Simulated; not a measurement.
**Evanescent states of CuCl (F-43m, zinc blende, 2 atoms a cell, 19.0 Å³ an atom) along the normal of (001)**

Calculation: r2SCAN (plane waves, PAW).

No gap correction and no spin-orbit coupling; mid-gap is the computed energy nearest the middle.

Energies count from the valence-band top; κ is the least over a 8×8 mesh across the current.

```csv
E (eV),κ (1/Å),where
0.04,0.072,Γ
0.10,0.115,Γ
0.17,0.137,Γ
0.24,[?],Γ
0.32,[?],Γ
0.39,[?],Γ
0.46,[?],Γ
0.53,[?],Γ
0.59,[?],Γ
0.67,[?],Γ
0.73,[?],Γ
0.81,0.111,Γ
0.88,0.090,Γ
0.94,0.060,Γ
```

Question: Some entries are withheld; supply them.

Answer: 
- 0.24, κ (1/Å): 0.149
- 0.32, κ (1/Å): 0.156
- 0.39, κ (1/Å): 0.158
- 0.46, κ (1/Å): 0.157
- 0.53, κ (1/Å): 0.153
- 0.59, κ (1/Å): 0.147
- 0.67, κ (1/Å): 0.138
- 0.73, κ (1/Å): 0.126
